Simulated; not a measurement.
A junction of NaI and KBr (rock salt type) with the (001) plane, the lattice of NaI, plain interfaces has a valence offset of -1.19 eV and a conduction offset of -0.20 eV (KBr less NaI; cell of 6/6 layers).

Plane-wave PAW runs of the program at 420 eV without spin–orbit coupling: superlattices relaxed at PBE give the line-up of the potential, and HSE06 the edges of the strained bulks, on coarser meshes and at the points of PBE's edges. Conduction edges are the lowest valleys, and lattices are PBE's, which mostly lie over measured ones. Materials are held in the type named, stable or not, and perovskites are cubic and untilted by symmetry.

The pair is picked from cases where an offset moves by 0.05 eV or more; larger jumps than 0.2 eV per 1 % of strain, or 0.6 eV, are left out as doubtful line-ups.

**Question.** How do they change on going to the (110) plane (cell of 7/7 layers)?

**Answer.** The valence offset stays within 0.05 eV, at -1.16 eV, and the conduction offset moves by -0.06 eV to -0.26 eV.
